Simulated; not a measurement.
Al_Sc in Al3Sc (Pm-3m) (start: the Sc site; 32-site cell, 5×5×5 Γ-centred sampling), charge 0. All values below come from PBE, PAW (plane waves to 420 eV).

| Quantity | Result |
|---|---|
| total energy of the defect cell | -28400.2091 eV |
| total energy of the perfect cell | -30001.0588 eV |
| μ(Sc) in hcp Sc, atoms added −1 | -2135.8089 eV |
| μ(Al) in fcc Al, atoms added +1 | -537.5045 eV |
| Δμ(Sc), Al-rich | -1.812 eV |
| Δμ(Al), Al-rich | 0.000 eV |

Problem. Work out the formation energy.

Solution. E_f = E(defect) − E(perfect) − Σ n μ = 1600.850 − (1600.116) = 0.73 eV.
